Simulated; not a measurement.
Input and output of a self-consistent single point for MnTlCl₃ (P4mm, 5 atoms in the cell) (unnamed code)

Method: PBEsol, default PAW files made with PBE (plane waves; the unnamed code).

Input:

Unnamed-code input:
```yaml
crystal:
  lattice:
    - [5.043924, 0.000000, 0.000000]
    - [0.000000, 5.043924, 0.000000]
    - [0.000000, 0.000000, 5.043924]
  atoms:
    - { symbol: Mn, position_ang: [2.521962, 2.521962, 2.571962], spin: 4.0 }
    - { symbol: Tl, position_ang: [0.000000, 0.000000, 0.000000] }
    - { symbol: Cl, position_ang: [0.000000, 2.521962, 2.521962] }
    - { symbol: Cl, position_ang: [2.521962, 0.000000, 2.521962] }
    - { symbol: Cl, position_ang: [2.521962, 2.521962, 0.000000] }
basis:
  ecutwfc: 420.0
kpoints:
  mp_grid:
    grid: [3, 3, 3]
hamiltonian:
  xc: pbesol
  pseudopotentials:
    kind: paw
magnetization:
  spin_polarized: true
scf:
  occupations:
    method: fermi_dirac
    width: 0.01
output:
  forces: true
  eigenvalues: true
  stress: true
```

Output (repeated stretches shortened):

```
WARN dft: RAYON_NUM_THREADS=1 ignored (pool sized by the plan → 1); use --threads N
Pseudopotentials: kind: paw
Pseudopotential: Mn, paw, valence charge 15
Pseudopotential: Tl, paw, valence charge 13
Pseudopotential: Cl, paw, valence charge 7
Crystal: 5 atoms, lattice volume = 128.323 Å³
Basis set: ecut = 420 eV, 2517 PW (Γ), exchange–correlation on 72×72×72 points (8 copies of the dense FFT grid, shifted against one another)
Bands: 32, of which v1, the nominal top of the filled ones, is band 25 counted from 1 (24 counted from 0)
Symmetry: 8 space group operations
Space group: P4mm (ITA 99), of the structure as read, at distance tolerance 5.0e-5 Å
Magnetic group: BNS 99.163 (UNI 823), of the structure as read, at distance tolerance 5.0e-5 Å
k-points: 6 of 27 (time reversal used)
PAW frozen core: Mn, regenerated for the run's functional, and the local potential with it
PAW frozen core: Tl, regenerated for the run's functional, and the local potential with it
PAW frozen core: Cl, regenerated for the run's functional, and the local potential with it
Initial density: superposition of atomic densities (chi_scale 0.1, normalization cell, long waves kept (reshape's long-wave potential 0.03 eV rms))
Starting moments: Σ|m| = 4 μB on 1 of 5 sites
Initial wavefunctions: pseudopotential atomic-orbital guess
Eigensolver: davidson
Functional: x = pbesol(κ = 0.804, μ = 0.12345679012345678), c = pbesol(β = 0.046)
SCF iter   1: F=—  HF=-18353.873813 eV  |F-HF|=—  |Δ(HF+E_count)|=         —  Δρ=7.38e-2 (↑7.38e-2 ↓2.95e-2)  dr2=1.36e1  dr2_m=9.63e-1  M=5.000 μB ∫|m|=5.000 μB  β_m=0.30  ethr=3.10e-3  ⟨swp⟩=7.1  Hψ=1573  notcnv=0
Mixer restart at iter 1: flushing history
all-band conjugate gradients solve this SCF's bands
preconditioner: auto → Resta (q_TF=auto, 2.324 Å⁻¹)
spin=Collinear: Resta preconditioning applied to the charge; magnetization (m = ρ↑ − ρ↓) channel mixes plain (no charge-response kernel on spin).
SCF iter   2: F=—  HF=-18352.178018 eV  |F-HF|=—  |Δ(HF+E_count)|=    1.70e0  Δρ=3.40e-2 (↑3.40e-2 ↓1.57e-2)  dr2=2.04e0  dr2_m=5.19e-1  M=5.000 μB ∫|m|=5.000 μB  β_m=0.39  ethr=3.10e-3  ⟨swp⟩=2.9  Hψ=908  notcnv=0  defer=13
SCF iter   3: F=—  HF=-18351.711050 eV  |F-HF|=—  |Δ(HF+E_count)|=   4.67e-1  Δρ=1.17e-2 (↑1.17e-2 ↓8.96e-3)  dr2=2.56e-1  dr2_m=9.21e-2  M=5.000 μB ∫|m|=5.000 μB  β_m=0.53  ethr=3.10e-3  ⟨swp⟩=3.2  Hψ=751  notcnv=0  defer=17
SCF iter   4: F=—  HF=-18351.610107 eV  |F-HF|=—  |Δ(HF+E_count)|=   1.01e-1  Δρ=3.03e-3 (↑2.21e-3 ↓3.03e-3)  dr2=2.49e-2  dr2_m=1.05e-3  M=5.000 μB ∫|m|=5.000 μB  β_m=0.77  ethr=5.22e-4  ⟨swp⟩=3.0  Hψ=802  notcnv=0  defer=19
SCF iter   5: F=—  HF=-18351.613106 eV  |F-HF|=—  |Δ(HF+E_count)|=   3.00e-3  Δρ=4.93e-4 (↑4.93e-4 ↓4.58e-4)  dr2=1.73e-3  dr2_m=1.84e-5  M=5.000 μB ∫|m|=5.000 μB  β_m=0.86  ethr=5.08e-5  ⟨swp⟩=3.0  Hψ=703  notcnv=0  defer=19
SCF iter   6: F=—  HF=-18351.613155 eV  |F-HF|=—  |Δ(HF+E_count)|=   4.88e-5  Δρ=2.21e-4 (↑2.21e-4 ↓1.17e-4)  dr2=1.12e-4  dr2_m=1.37e-5  M=5.000 μB ∫|m|=5.000 μB  β_m=0.93  ethr=3.53e-6  ⟨swp⟩=2.4  Hψ=634  notcnv=0  defer=19
SCF iter   7: F=—  HF=-18351.613218 eV  |F-HF|=—  |Δ(HF+E_count)|=   6.32e-5  Δρ=7.72e-5 (↑3.52e-5 ↓7.72e-5)  dr2=1.19e-5  dr2_m=1.49e-6  M=5.000 μB ∫|m|=5.000 μB  β_m=0.93  ethr=2.28e-7  ⟨swp⟩=2.1  Hψ=624  notcnv=0  defer=19
SCF iter   8: F=—  HF=-18351.613230 eV  |F-HF|=—  |Δ(HF+E_count)|=   1.15e-5  Δρ=2.99e-5 (↑2.50e-5 ↓2.99e-5)  dr2=6.16e-7  dr2_m=8.10e-7  M=5.000 μB ∫|m|=5.000 μB  β_m=0.97  ethr=2.42e-8  ⟨swp⟩=2.1  Hψ=601  notcnv=0  defer=19
SCF iter   9: F=—  HF=-18351.613230 eV  |F-HF|=—  |Δ(HF+E_count)|=   7.15e-7  Δρ=5.77e-6 (↑2.92e-6 ↓5.77e-6)  dr2=1.06e-7  dr2_m=5.28e-9  M=5.000 μB ∫|m|=5.000 μB  β_m=0.97  ethr=1.26e-9  ⟨swp⟩=2.1  Hψ=544  notcnv=0  defer=19
SCF iter  10: F=-18351.613231 eV  HF=-18351.613231 eV  |F-HF|=2.86e-9  |Δ(HF+E_count)|=   2.71e-8  Δρ=1.46e-6 (↑8.33e-7 ↓1.46e-6)  dr2=1.16e-8  dr2_m=4.20e-10  M=5.000 μB ∫|m|=5.000 μB  ethr=2.04e-10  ⟨swp⟩=8.3  Hψ=1635  notcnv=0
SCF 1 converged in 10 iterations: F = -18351.613231 eV  dr2 = 1.16e-8
SCF converged after 10 iterations
Magnetization: 5.0000 μB (27.0000 up, 22.0000 down)
Absolute magnetization: 5.0000 μB (∫|ρ↑−ρ↓|, with the PAW one-centre terms)
Spin contamination: 0.0071 ħ² per cell (⟨S²⟩ above its minimum at these occupations)
Per-site moments (μB) at R_I (Å): [(4.331756829044101, 1.0196843249999998), (0.0026833148744725872, 1.4712195564782), (0.07397647640590234, 1.0405137588263578), (0.07397647640590245, 1.0405137588263578), (0.07280745360816578, 1.0196843249999998)]
Free energy (F): -18351.613231 eV
Harris-Foulkes:  -18351.613231 eV  (|F-HF|=2.86e-9)
Internal energy: -18351.613231 eV  (E = F + TS)
E sigma→0 (E₀):  -18351.613231 eV
Fermi energy:    5.862316 eV
--- Per-component energies (eV) ---
  E_band       = -458.491779
  E_kinetic    = 1109.658758
  E_local      = -4642.519472  (includes V_loc(G=0)·N_el)
  E_nonlocal   = 662.286327
  E_hartree    = 1813.821326
  E_xc         = -654.649753
  E_vxc        = -644.456652  (∫ρ·V_xc dr)
  E_paw        = -13218.719219  (= ΣΔE_a)
  E_vpaw       = -571.099779  (= ΣTr[D̂ρ^β])
  E_aug_tail   = 0.000304  (compensation charges beyond the density's cutoff)
  E_ewald      = -3421.934713
  E_core_change = 0.443212  (= ΣΔE_core)
  E_smearing   = -0.000000  (= −TS)
  E_closure    = 0.000000  (closes the sum)
  Σ components = -18351.613231   (vs F -18351.613231, Δ=0.00e0)
--- Forces (eV/Å), atoms counted from 1 ---
  atom   1  Mn     0.00000000     0.00000000    -0.07386926
  atom   2  Tl    -0.00000000     0.00000000     0.00880822
  atom   3  Cl     0.00000000     0.00000000    -0.00849057
  atom   4  Cl    -0.00000000     0.00000000    -0.00849057
  atom   5  Cl     0.00000000     0.00000000     0.08203741
  max |Σ_I F_I| component: 4.76e-6 eV/Å
--- Stress (GPa, compression-positive) ---
       -2.051654       0.000000      -0.000000
        0.000000      -2.051654       0.000000
       -0.000000       0.000000      -1.965046
  P = ⅓ Tr σ = -2.0228 GPa (-20.228 kbar)
  The stress holds the Pulay correction. Without it, at fixed plane waves, as pw.x and ABINIT print it: P = -2.0408 GPa
--- Band table (eV; the first three rows and the last of 12) ---
  k-point 0 ↑: bands = ["-75.8210", "-44.6984", "-44.6984", "-44.6981", "-10.1323", "-9.3403", "-9.3344", "-5.3702", "-5.3700", "-5.3682", "-5.3680", "-5.3680", "0.5563", "0.5598", "0.5598", "0.6134", "2.6336", "2.6336", "2.7018", "2.7575", [...]
  k-point 1 ↑: bands = ["-75.8210", "-44.6984", "-44.6984", "-44.6982", "-9.9581", "-9.4690", "-9.3254", "-5.3829", "-5.3771", "-5.3771", "-5.3677", "-5.3612", "-0.1303", "0.3533", "0.7926", "0.7926", "1.8609", "1.8609", "2.6507", "2.7041", [...]
  k-point 2 ↑: bands = ["-75.8210", "-44.6985", "-44.6984", "-44.6981", "-9.9599", "-9.4629", "-9.3298", "-5.3827", "-5.3774", "-5.3772", "-5.3674", "-5.3614", "-0.1270", "0.3572", "0.7886", "0.7930", "1.8665", "1.8696", "2.6541", "2.6590", [...]
  k-point 5 ↓: bands = ["-70.9944", "-39.9534", "-39.9527", "-39.9527", "-9.5612", "-9.3601", "-9.3552", "-5.3681", "-5.3680", "-5.3647", "-5.3582", "-5.3582", "-0.2567", "0.0801", "1.3129", "1.3143", "1.6639", "1.6690", "2.3483", "3.2884", [...]
```

The run converged in 10 iterations.

The starting cell comes from a database of computed structures (which also holds hypothetical and non-ambient phases and stackings), without a prior relaxation at this level. Its lattice was rescaled by up to half a per cent. One atom was moved a little off its site on purpose. Spin-orbit coupling is off. With one magnetic atom in the cell only a parallel order is possible. The unnamed code's pressure includes its estimate of the finite-basis (Pulay) stress.
